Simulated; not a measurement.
A structure of (Si,Ge)2N2O alloy cell GeN2OSi (sinoite (Si2N2O type) start) off equilibrium:

```xyz
40
Lattice="0.0022 5.6710 5.0289 0.0021 -5.6697 5.0274 9.1882 0.0000 0.0040" Properties=species:S:1:pos:R:3 pbc="T T T"
Ge     1.5996     0.8789     1.3612
Ge     1.5828     0.8848     6.4368
Ge     6.2319     3.6939     6.3616
Si     6.2850    -1.9628     6.4033
Si     7.5497    -0.8333     3.8818
Si     7.5421    -0.8559     8.8741
Si     2.9969    -3.6903     3.8608
Ge     3.0566     1.9692     3.9298
Si     7.5501     0.8606     1.3704
Si     7.5385     0.8347     6.3560
Si     2.9966     3.6934     6.4294
Ge     3.0565    -1.9729     6.3963
Ge     1.5926    -0.8951     3.8739
Ge     1.5925    -0.8644     8.9581
Ge     6.2282    -3.7056     3.9029
Si     6.2840     1.9728     3.8326
N      1.9601     0.7367     3.1348
N      1.9300     0.7831     8.2261
N      6.5547    -2.0624     3.1386
N      6.6142    -2.1403     8.1201
N      7.1876     5.0417     5.5437
N      7.2307    -0.7166     5.5972
N      2.6779     2.1514     5.6968
N      2.6607    -3.5524     5.5508
N      7.2321     0.6988     3.0847
N      7.1772     0.6475     8.0521
N      2.6488    -2.1724     3.0853
N      2.6950    -2.0935     8.1703
N      1.9332     4.8715     5.7215
N      1.9567    -0.7248     5.6485
N      6.5989     2.0741     5.5496
N      6.5789    -3.5363     5.7011
O      4.5310     4.1489     6.0991
O      4.7359    -1.5044     6.1028
O     -0.0988     1.3117     6.1059
O     -0.0906     1.3134     1.0628
O      4.7286     1.5219     3.5657
O      4.5389    -4.1550     3.5802
O     -0.0994    -1.3197     3.5760
O     -0.0871    -1.3022     8.6199
```

The numbers are results of PBE (plane waves to 420 eV, PAW), not measurements. Spin–orbit coupling is left out. Its k-point mesh 3×3×3, Fermi–Dirac width 0.01 eV.

Task: What forces act on the atoms (eV/Å, in the order given), and what is the pressure?

Result: 
```json
[
 {"atom": "Ge1", "Fx": "0.095", "Fy": "-0.005", "Fz": "0.090"},
 {"atom": "Ge2", "Fx": "0.029", "Fy": "0.121", "Fz": "0.098"},
 {"atom": "Ge3", "Fx": "0.007", "Fy": "0.151", "Fz": "0.149"},
 {"atom": "Si4", "Fx": "-0.137", "Fy": "0.011", "Fz": "0.020"},
 {"atom": "Si5", "Fx": "0.009", "Fy": "-0.144", "Fz": "-0.040"},
 {"atom": "Si6", "Fx": "0.111", "Fy": "0.042", "Fz": "-0.012"},
 {"atom": "Si7", "Fx": "0.009", "Fy": "-0.163", "Fz": "0.113"},
 {"atom": "Ge8", "Fx": "-0.017", "Fy": "-0.106", "Fz": "-0.035"},
 {"atom": "Si9", "Fx": "0.099", "Fy": "0.025", "Fz": "-0.010"},
 {"atom": "Si10", "Fx": "0.030", "Fy": "-0.070", "Fz": "-0.029"},
 {"atom": "Si11", "Fx": "0.084", "Fy": "-0.003", "Fz": "-0.031"},
 {"atom": "Ge12", "Fx": "-0.001", "Fy": "0.089", "Fz": "0.017"},
 {"atom": "Ge13", "Fx": "-0.035", "Fy": "-0.092", "Fz": "0.083"},
 {"atom": "Ge14", "Fx": "0.130", "Fy": "-0.167", "Fz": "0.090"},
 {"atom": "Ge15", "Fx": "0.006", "Fy": "0.024", "Fz": "0.018"},
 {"atom": "Si16", "Fx": "-0.038", "Fy": "-0.157", "Fz": "0.132"},
 {"atom": "N17", "Fx": "-0.042", "Fy": "0.071", "Fz": "0.185"},
 {"atom": "N18", "Fx": "-0.002", "Fy": "-0.001", "Fz": "0.065"},
 {"atom": "N19", "Fx": "0.017", "Fy": "0.061", "Fz": "0.010"},
 {"atom": "N20", "Fx": "0.015", "Fy": "0.032", "Fz": "-0.026"},
 {"atom": "N21", "Fx": "0.056", "Fy": "0.161", "Fz": "-0.082"},
 {"atom": "N22", "Fx": "0.023", "Fy": "0.134", "Fz": "0.056"},
 {"atom": "N23", "Fx": "0.064", "Fy": "0.241", "Fz": "0.162"},
 {"atom": "N24", "Fx": "0.073", "Fy": "0.052", "Fz": "-0.057"},
 {"atom": "N25", "Fx": "-0.002", "Fy": "-0.093", "Fz": "-0.020"},
 {"atom": "N26", "Fx": "0.123", "Fy": "-0.157", "Fz": "-0.022"},
 {"atom": "N27", "Fx": "0.101", "Fy": "-0.160", "Fz": "0.024"},
 {"atom": "N28", "Fx": "0.060", "Fy": "-0.045", "Fz": "-0.007"},
 {"atom": "N29", "Fx": "-0.113", "Fy": "0.038", "Fz": "0.011"},
 {"atom": "N30", "Fx": "-0.076", "Fy": "0.107", "Fz": "0.088"},
 {"atom": "N31", "Fx": "-0.017", "Fy": "-0.058", "Fz": "-0.026"},
 {"atom": "N32", "Fx": "0.041", "Fy": "0.033", "Fz": "0.129"},
 {"atom": "O33", "Fx": "-0.223", "Fy": "-0.087", "Fz": "-0.131"},
 {"atom": "O34", "Fx": "0.107", "Fy": "-0.074", "Fz": "-0.118"},
 {"atom": "O35", "Fx": "-0.091", "Fy": "-0.042", "Fz": "-0.156"},
 {"atom": "O36", "Fx": "-0.069", "Fy": "-0.078", "Fz": "-0.149"},
 {"atom": "O37", "Fx": "0.001", "Fy": "0.068", "Fz": "-0.153"},
 {"atom": "O38", "Fx": "-0.264", "Fy": "0.099", "Fz": "-0.142"},
 {"atom": "O39", "Fx": "-0.058", "Fy": "0.086", "Fz": "-0.140"},
 {"atom": "O40", "Fx": "-0.104", "Fy": "0.058", "Fz": "-0.155"}
]
```

Pressure: 1.18 GPa.
